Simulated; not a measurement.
Response to strain in YN

Base system: YN in the rock salt structure (space group Fm-3m, No. 225; a = 4.906 Å). Axes: x, y, z lie along the cube axes.

Strains are applied to the cell, with the other cell strains held at zero, and any free atomic positions relax.

The values are results of PBE, no spin-orbit coupling, not measurements.

Notes on the quantities. pressure: mean of the normal stresses, compression positive.

```csv
variant,gap character,pressure,shortest interatomic distance
base,"indirect, Γ → X",0.0 GPa,2.453 Å
uniaxial strain ε_zz = −2.50 %,(not given),4.5 GPa,2.392 Å
uniaxial strain ε_zz = −2.00 %,"indirect, Γ → M",3.51 GPa,2.404 Å
uniaxial strain ε_zz = −1.50 %,"indirect, Γ → M",(withheld),2.416 Å
uniaxial strain ε_zz = −1.00 %,"indirect, Γ → M",1.67 GPa,2.428 Å
uniaxial strain ε_zz = −0.50 %,"indirect, Γ → M",0.82 GPa,2.441 Å
uniaxial strain ε_zz = +1.00 %,"indirect, Γ → X",-1.52 GPa,2.453 Å
uniaxial strain ε_zz = +1.50 %,"indirect, Γ → X",-2.22 GPa,2.453 Å
uniaxial strain ε_zz = +2.00 %,"indirect, Γ → X",-2.90 GPa,2.453 Å
uniaxial strain ε_zz = +2.50 %,"indirect, Γ → X",-3.54 GPa,2.453 Å
```

Q: Complete the table.

A: 
- uniaxial strain ε_zz = −1.50 %, pressure: 2.57 GPa

Whether these cells are dynamically stable was not tested. All final runs are without spin polarisation. Labels are those of the standard path for the cell's own space group.
